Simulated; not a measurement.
The program is run on a (110) slab of NiGe (cut from a parent of space group no. 62; 16 atoms in the cell), and the run fails. The aim is a self-consistent single point with DFT, PBE, plane waves, PAW files.

Cell that was meant: a = 5.7396 Å, b = 6.3150 Å, c = 19.4439 Å, α = 90.00°, β = 90.00°, γ = 90.00°.

Part of the input:

Input:
```yaml
hamiltonian:
  xc: pbe
  pseudopotentials: { paw: { folder: ./paw }, kind: paw }
efield:
  axis: 1
  dipole_correction: true
scf:
  occupations: { method: fermi_dirac, width: 0.1 eV }
output:
  forces: true
  eigenvalues: true
```

The program printed (abridged):

```
WARN basis.ecutwfc = 420 eV, the default
WARN dft: RAYON_NUM_THREADS=1 ignored (pool sized by the plan → 1); use --threads N
Pseudopotentials: kind: paw
Pseudopotential: Ni, paw, valence charge 18
Pseudopotential: Ge, paw, valence charge 14
Crystal: 16 atoms, lattice volume = 704.757 Å³
Basis set: ecut = 420 eV, 13823 PW (Γ), exchange–correlation on 80×90×270 points (8 copies of the dense FFT grid, shifted against one another)
Bands: 154, of which v1, the nominal top of the filled ones, is band 128 counted from 1 (127 counted from 0)
Symmetry: 1 space group operations
k-points: 10 of 16 (time reversal used)
Initial density: superposition of atomic densities (neutral atoms: chi_scale 0, normalization atom)
Initial wavefunctions: pseudopotential atomic-orbital guess
Eigensolver: davidson
Functional: x = pbe(κ = 0.804, μ = 0.2195149727645171), c = pbe(β = 0.06672455060314922)
all-band conjugate gradients solve this SCF's bands
Error: efield: ion 8 (Ge) at fractional coordinate 0.9130 along the field axis lies inside the sawtooth ramp with 2 of the planes that the density is read on at each end, [0.9000, 0.1000] — the ramp must sit in vacuum (an ion there feels the fictitious reversed slope); set or move the ramp (efield.ramp_position / ramp_width) or move the geometry
```

### Question
From the messages shown, name the fault and mend the input.

### Answer
The fault is a dipole correction along a periodic direction; here the program stops on it instead of giving results. To fix it, set the axis across the vacuum. The program stopped before any SCF iteration.

The sound input it was made from differs as follows (other fixes are possible):
```diff
-efield:
-  axis: 1
-  dipole_correction: true
+  stress: true
```

With that input, the run converged in 14 iterations: free energy E − TS (on the zero of these files) -81075.0155 eV; Fermi level (on the code's own zero) 1.57 eV; pressure averaged over the cell with its vacuum -0.42 GPa; largest force (vector length) 0.926 eV/Å (DFT, PBE, plane waves, PAW files).

On the sound input: the starting cell comes from a database of computed structures (which also holds hypothetical and non-ambient phases and stackings), without a prior relaxation at this level. The slab is cut from that crystal, and its faces are unrelaxed. Its lattice was rescaled in the plane by a random factor within 2.5 % of one. Spin polarisation is off.
